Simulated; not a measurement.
Worked sum: formation energy of KVMo(CN)6 (F-43m) from the elements

This concerns the formation energy of KVMo(CN)6 (F-43m) from the elements. Reaction: Mo (bcc) + K (bcc) + V (bcc) + 6 C (graphite) + 3 N2 (gas) → KVMo(CN)6 (F-43m). The sign is products less reactants. The value is per atom of the solid.

KVMo(CN)6 (F-43m), 15 atoms in the cell; this is a structure built by hand that this text hasn't matched to a measured one; spin state with PBE: moments up on 1 and down on 1 atoms, net moment 0.0 μB a cell. Conventional cell: a = b = c = 10.6854 Å, α = β = γ = 90.00°.

The program with PAW potentials; structures come from PBE+D3(BJ) relaxations, nuclei static, no net charge. The program runs with its default PAW set. Other levels take these structures. The lattices are those relaxed with PBE+D3(BJ), so at other levels the solids can be strained, which adds to the spread. A dispersion term (D3(BJ), or D4 for r2SCAN) was computed beside these levels and is taken off wherever the name lacks it. No Hubbard U is applied. Spin states are those reached from the starting moments, not proven ground states.

Total energies of the cells in eV, at zero smearing width. They compare only within one column; the weights balance every element.

```json
[
 {"cell": "KVMo(CN)6 (F-43m)", "atoms": "15", "weight": "+1", "r2SCAN": "-13247.46642", "PBEsol": "-13049.16661"},
 {"cell": "Mo (bcc)", "atoms": "1", "weight": "−1", "r2SCAN": "-4967.59293", "PBEsol": "-4897.47013"},
 {"cell": "K (bcc)", "atoms": "1", "weight": "−1", "r2SCAN": "-1542.47049", "PBEsol": "-1516.02774"},
 {"cell": "V (bcc)", "atoms": "1", "weight": "−1", "r2SCAN": "-2917.05844", "PBEsol": "-2885.29036"},
 {"cell": "C (graphite)", "atoms": "4", "weight": "−3/2", "r2SCAN": "-1006.66207", "PBEsol": "-986.75221"},
 {"cell": "N2 (gas)", "atoms": "2", "weight": "−3", "r2SCAN": "-769.61785", "PBEsol": "-756.94351"}
]
```

r2SCAN: (-13247.46642) − (-4967.59293) − (-1542.47049) − (-2917.05844) − 3/2 × (-1006.66207) − 3 × (-769.61785) = -1.498 eV; dividing by 15 atoms gives -0.10 eV/atom.

PBEsol: (-13049.16661) − (-4897.47013) − (-1516.02774) − (-2885.29036) − 3/2 × (-986.75221) − 3 × (-756.94351) = 0.580 eV; dividing by 15 atoms gives 0.04 eV/atom.

What follows from the r2SCAN value: A formula unit of KVMo(CN)6 has 15 atoms, so it forms with -0.0999 × 15 = -1.498 eV, or -144.5 kJ/mol at 96.485 kJ/mol per eV.
